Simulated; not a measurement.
# Thickness series in GaSe

Consider GaSe in the beta-GaS type structure (space group P6_3/mmc, No. 194; a = 3.754 Å, c = 16.118 Å; layered, stacked along the Cartesian z axis).

Free-standing slabs (4 atom(s) a layer) normal to the stacking axis with 15 Å of vacuum; in-plane cell relaxed.

The values are results of r2SCAN+rVV10, PAW, 500 eV (no spin-orbit coupling), not measurements.

Notes on the quantities. excess energy per area of both faces: slab less bulk energy over the cell's area: twice a surface energy; electron mass: in plane.

| case | excess energy per area of both faces | electron mass | gap character | smallest direct gap | band gap |
|---|---|---|---|---|---|
| base | – | – | – | 1.47 eV | 1.47 eV |
| 1 layer | 0.24 J/m² | 0.17 mₑ (at Γ) | [?] | 2.68 eV | [?] |
| 2 layers | 0.25 J/m² | 0.15 mₑ (at Γ) | indirect, Γ–M (12 % along) → Γ | 2.12 eV | [?] |
| 3 layers | 0.25 J/m² | 0.15 mₑ (at Γ) | indirect, K–Γ (90 % along) → Γ | 1.87 eV | 1.86 eV |
| 4 layers | 0.25 J/m² | – | indirect, Γ → M | 1.74 eV | [?] |

**Question.** Some entries are withheld; estimate them.

**Answer.** 
- 1 layer, gap character: indirect, K–Γ (79 % along) → Γ
- 1 layer, band gap: 2.59 eV
- 2 layers, band gap: 2.09 eV
- 4 layers, band gap: 1.73 eV

Slab and bulk use different k-meshes, which limits the precision of the excess energy. Masses are band curvatures over ±0.01 Å⁻¹ around the edge. Stability against distortions was not tested. Labels are those of the standard path for the cell's own space group.
